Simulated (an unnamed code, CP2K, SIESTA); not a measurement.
One structure in several programs: SrMg₃ (I4/mmm, 4 atoms in the cell)

Relaxation of cell and atoms.

```xyz
4
Lattice="-2.8165 2.8165 3.6820 2.8165 -2.8165 3.6820 2.8165 2.8165 -3.6820" Properties=species:S:1:pos:R:3 pbc="T T T"
Sr     0.0000     0.0000     0.0000
Mg     0.0000     0.0000     3.6820
Mg     2.8165     0.0000     1.8410
Mg     0.0000     2.8165     1.8410
```

Shared settings, as the unnamed code writes them: kpoints.mp_grid.grid = 7 7 7; scf.occupations.method = gaussian; scf.occupations.width = 0.2 eV. Potentials and cutoffs stand in the table.

```
code                                                                                                                       model  final volume (Å³/atom)        cutoff
------  ------------------------------------------------------------------------------------------------------------------------  ----------------------  ------------
unnamed                                                                                      LDA (PW92), PAW files made with PBE                   26.42       default
SIESTA  LDA PW92, numerical atomic orbitals DZP, PseudoDojo LDA standard norm-conserving potentials (rewritten from UPF to PSML)                   30.08   grid 400 Ry
CP2K                                        LDA (Pade form), GPW, DZVP-MOLOPT-SR-GTH basis, GTH-PADE potentials (GTH_POTENTIALS)                   27.16  grid 1000 Ry
```

The spread over the programs that give each value: final volume within 3.66 Å³/atom. Most of it comes from SIESTA, whose volume is far above the other two although all three use LDA. This is most likely an artefact of its small DZP basis, and not a volume that LDA predicts.

SIESTA and CP2K use small atom-centred bases, whose incompleteness enters pressures, forces and empty levels differently from a plane-wave cutoff. The programs treat the finite-basis stress differently while the cell relaxes: the unnamed code adds an estimate of it.

The starting cell comes from a database of computed structures (which also holds hypothetical and non-ambient phases and stackings), without a prior relaxation at this level. Its lattice was rescaled by a random factor within 2.5 % of one.

Keys are those of the unnamed code.
